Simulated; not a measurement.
Ru on the 1x1 (100) surface of rock-salt MgO (cut with top plane Mg + O), one in a 2x2 cell, energies for each (36.2 Å²). Energies are against an atom of hcp Ru, without zero-point or thermal terms; each row is named by its start.

Host crystal: rock-salt MgO, with a band gap (PBE, scalar-relativistic without spin-orbit coupling).

All values below come from PBE (plane waves to 420 eV, PAW).

Slab: 33 atoms, 6.4 Å thick at the start under the adsorbate (thin: gaps and levels are the slab's own); k 3x3x1, smearing 0.01 eV, dipole-corrected; 16 atoms held, the rest relaxed; each run with such symmetry as its start has; spin-polarised, no spin-orbit, no U, no dispersion correction.

A negative adsorption energy means that the adsorbate is more stable on the surface than in its reference. Symmetry holds the top O, top Mg and hollow starts on their sites. The bridge start slid almost onto the top of O, and ended lower in energy than the run held there by symmetry. Heights count from the host atoms within 0.3 Å of the top one. Moments of ungapped slabs depend on the mesh.

```tsv
starting site	E_ads (eV)	height (Å)	nearest host atom (Å)	bonded to	change of the vacuum step (eV)	lateral drift (Å)	moment (μB)
top O	5.67	1.99	O 1.98	4 Mg + O	0.35	0.0	2.0
top Mg	6.41	2.78	Mg 2.82	Mg	0.42	0.0	4.0
hollow Mg-Mg-O-O	…	2.24	O 2.65	2 Mg	1.32	0.0	4.0
bridge Mg-O (span 2.1 Å)	5.54	1.98	O 1.95	4 Mg + O	0.28	1.0	2.0
```

Task: Complete the blank.

Result: 
- hollow Mg-Mg-O-O, E_ads (eV): 6.09
